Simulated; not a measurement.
**GeS under a change: uniaxial strain ε_xx = +4.84 %**

The parent structure is GeS in the GeS type structure (space group Pnma, No. 62; a = 10.097 Å, b = 3.644 Å, c = 4.019 Å; layered, stacked along the Cartesian x axis). Axes: x, y, z lie along a, b, c of the conventional cell.

One thing is altered: the cell is stretched by 4.84 % along x with no lateral relaxation, atoms relaxed at fixed cell.

Method: PBEsol-D3(BJ), PAW, cutoff 420 eV, without spin-orbit coupling. k-mesh 4×9×8 (Γ-centred); smearing 0.05 eV (Fermi–Dirac).

```json
[
 {"quantity": "volume per atom", "base": "18.49 Å³", "changed": "19.38 Å³", "shift": "+0.89 Å³"},
 {"quantity": "space group", "base": "Pnma (No. 62)", "changed": "Pnma (No. 62)", "shift": "–"},
 {"quantity": "energy relative to the base (free energy F)", "base": "0 meV/atom", "changed": "+11 meV/atom", "shift": "+11 meV/atom"},
 {"quantity": "pressure (mean of the normal stresses, compression positive)", "base": "0.00 GPa", "changed": "-1.14 GPa", "shift": "-1.14 GPa"},
 {"quantity": "band gap (an upper bound: an edge found on the path is not a true extremum; the base alone)", "base": "0.56 eV", "changed": "0.29 eV", "shift": "-0.27 eV"},
 {"quantity": "largest internal atomic displacement", "base": "–", "changed": "0.072 Å", "shift": "–"},
 {"quantity": "stress (xx, yy, zz, yz, xz, xy; compression positive)", "base": "–", "changed": "(-3.33, -0.03, -0.07, 0.00, 0.00, 0.00) GPa", "shift": "–"}
]
```

Final structure:

```yaml
crystal:
  lattice:
    - [10.58523, 0.00000, 0.00000]
    - [0.00000, 3.64420, 0.00000]
    - [0.00000, 0.00000, 4.01941]
  atoms:
    - { symbol: Ge, position: [0.12327, 0.25000, 0.10888] }
    - { symbol: Ge, position: [0.37673, 0.75000, 0.60888] }
    - { symbol: Ge, position: [0.87673, 0.75000, 0.89112] }
    - { symbol: Ge, position: [0.62327, 0.25000, 0.39112] }
    - { symbol: S, position: [0.85119, 0.25000, 0.49051] }
    - { symbol: S, position: [0.64881, 0.75000, 0.99051] }
    - { symbol: S, position: [0.14881, 0.75000, 0.50949] }
    - { symbol: S, position: [0.35119, 0.25000, 0.00949] }
```

Cost of the whole job for the changed cell (relaxation, final SCF and bands): around 5 core-minutes (rough).

Whether these cells are dynamically stable was not tested. The D3 term's C6 switches between coordination references near this geometry, which can add small steps to energies. The zero or small gap of GeS under uniaxial strain ε_xx = +4.84 % can change with the level of theory.
